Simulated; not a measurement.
A self-consistent single point of SnTe (I4mm, 2 atoms in the cell) with the unnamed code.

Computed with PBEsol, harder PAW files (source: dft) made with PBE (plane waves; the unnamed code).

```xyz
2
Lattice="0.0000 3.1442 3.1442 3.1442 0.0000 3.1442 3.1442 3.1442 0.0000" Properties=species:S:1:pos:R:3 pbc="T T T"
Sn     0.0000     0.0000     0.0500
Te     3.1442     3.1442     3.1442
```

Reference input (self-consistent single point, DFT, PBEsol, plane waves, PAW files made with PBE): basis.ecutwfc = 420 eV; kpoints.mp_grid.grid = 7 7 7; hamiltonian.xc = pbesol; hamiltonian.pseudopotentials = {kind: paw} (the program's default PAW files); scf.occupations.method = fermi_dirac; scf.occupations.width = 0.01 eV. This run's input differs from it in these lines:

Unnamed-code input:
```diff
@@ -9,3 +9,3 @@
 basis:
-  ecutwfc: 420.0
+  ecutwfc: 1280.0
 kpoints:
@@ -16,3 +16,4 @@
   pseudopotentials:
     kind: paw
+    source: dft
 scf:
```

Log, with long lists cut:

```
SCF iter   1: F=—  HF=-16555.234016 eV  |F-HF|=—  |Δ(HF+E_count)|=         —  Δρ=1.19e-2  dr2=7.14e-2  ethr=3.10e-3  ⟨swp⟩=6.6  Hψ=4521  notcnv=0
all-band conjugate gradients solve this SCF's bands
preconditioner: auto → none
SCF iter   2: F=—  HF=-16555.222854 eV  |F-HF|=—  |Δ(HF+E_count)|=   1.12e-2  Δρ=5.13e-3  dr2=1.37e-2  ethr=1.88e-4  ⟨swp⟩=2.6  Hψ=1982  notcnv=0
SCF iter   3: F=—  HF=-16555.222117 eV  |F-HF|=—  |Δ(HF+E_count)|=   7.36e-4  Δρ=7.40e-4  dr2=3.38e-4  ethr=3.61e-5  ⟨swp⟩=2.1  Hψ=1088  notcnv=0
SCF iter   4: F=—  HF=-16555.222141 eV  |F-HF|=—  |Δ(HF+E_count)|=   2.35e-5  Δρ=2.88e-4  dr2=8.99e-5  ethr=8.89e-7  ⟨swp⟩=3.1  Hψ=2167  notcnv=0
SCF iter   5: F=—  HF=-16555.222078 eV  |F-HF|=—  |Δ(HF+E_count)|=   6.26e-5  Δρ=7.38e-5  dr2=1.15e-6  ethr=2.37e-7  ⟨swp⟩=2.3  Hψ=1515  notcnv=0
SCF iter   6: F=-16555.222078 eV  HF=-16555.222078 eV  |F-HF|=4.91e-8  |Δ(HF+E_count)|=   1.51e-7  Δρ=1.40e-5  dr2=9.34e-8  ethr=2.63e-10  ⟨swp⟩=9.1  Hψ=5809  notcnv=0
SCF 1 converged in 6 iterations: F = -16555.222078 eV  dr2 = 9.34e-8
Free energy (F): -16555.222078 eV
Internal energy: -16555.222078 eV  (E = F + TS)
E sigma→0 (E₀):  -16555.222078 eV
Fermi energy:    10.965817 eV
--- Forces (eV/Å), atoms counted from 1 ---
  atom   1  Sn     0.00000000     0.00000000    -0.00810254
  atom   2  Te    -0.00000000    -0.00000000     0.00809287
--- Stress (GPa, compression-positive) ---
       -0.068656       0.000000       0.000000
        0.000000      -0.068656       0.000000
        0.000000       0.000000      -0.000167
  P = ⅓ Tr σ = -0.0458 GPa (-0.458 kbar)
  The stress holds the Pulay correction. Without it, at fixed plane waves, as pw.x and ABINIT print it: P = -0.0473 GPa
```

The run converged in 6 iterations. Against the reference run the pressure stays at -0.05 GPa, the largest force stays at 0.008 eV/Å and the gap on the mesh stays at 0.677 eV. This isn't SnTe's band gap: the Γ-centred 7 × 7 × 7 mesh misses the L point, where the smallest gap lies.

The starting cell has typed, rounded lattice constants, without a prior relaxation at this level. Its lattice was rescaled by up to half a per cent. One atom was moved a little off its site on purpose. Spin-orbit coupling is off. The unnamed code's pressure includes its estimate of the finite-basis (Pulay) stress.
